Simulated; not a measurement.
Consider the surface energy of the Ir(111) slab, the mean of its two faces. Reaction: 5 Ir (fcc) → cell A.

Cell A: a slab of Ir (fcc, Fm-3m) cut along (111), 5 atoms, hexagonal cell of 2.74 Å (6.5 Å²), symmetry P-3m1 within 0.02 Å, 8.8 Å thick under 16 Å of vacuum, in-plane vectors held at the crystal's; planes from bottom to top: Ir × 5; all atoms within 0.5 Å of the crystal's sites, in a cell too small to show a reconstruction; spin state with PBE: run without spin, k-point mesh 19×19×1.
```xyz
5
Lattice="2.7375 0.0000 0.0000 1.3688 2.3708 0.0000 0.0000 0.0000 24.9407" Properties=species:S:1:pos:R:3 pbc="T T T"
Ir     1.3688     0.7903     8.0510
Ir     2.7375     1.5805    10.2403
Ir     2.7375     0.0000    12.4703
Ir     1.3688     0.7903    14.7004
Ir     2.7375     1.5805    16.8897
```

Reference: Ir (fcc, Fm-3m), 1 atom in the cell, the relaxed perfect crystal repeated, atoms not moved again; spin state with PBE: run without spin, k-point mesh 19×19×21 on the run's own vectors.

Plane-wave PAW calculations with the program, its PAW set soft_1, cutoff 420 eV, 500 eV for r2SCAN. The structures are at rest with PBE, within the held lattices; other levels are single points on them. Neutral cells; Fermi-Dirac smearing of at most 0.10 eV in the solids, energies taken to zero width. The lattices are those relaxed with PBE, so at other levels the solids can be strained, which adds to the spread. A dispersion term (D3(BJ), or D4 for r2SCAN) was computed beside these levels and is taken off wherever the name lacks it. Nuclei at rest; no vibrational terms. Cells are local rest points, mostly with their start's symmetry. Spin-orbit coupling is left out. No correction for cell size.

**Question.** What value does r2SCAN give?

**Answer.** 2.56 J/m², for 5 Ir (fcc) → cell A.

**Question.** List the value at the remaining levels and say how far they part.

**Answer.** 
```csv
Method,value (J/m²),less r2SCAN
PBE+D3(BJ),3.22,0.66
r2SCAN+D4,2.92,0.36
```

The levels shown span 0.66 J/m², from r2SCAN (2.56) to PBE+D3(BJ) (3.22).
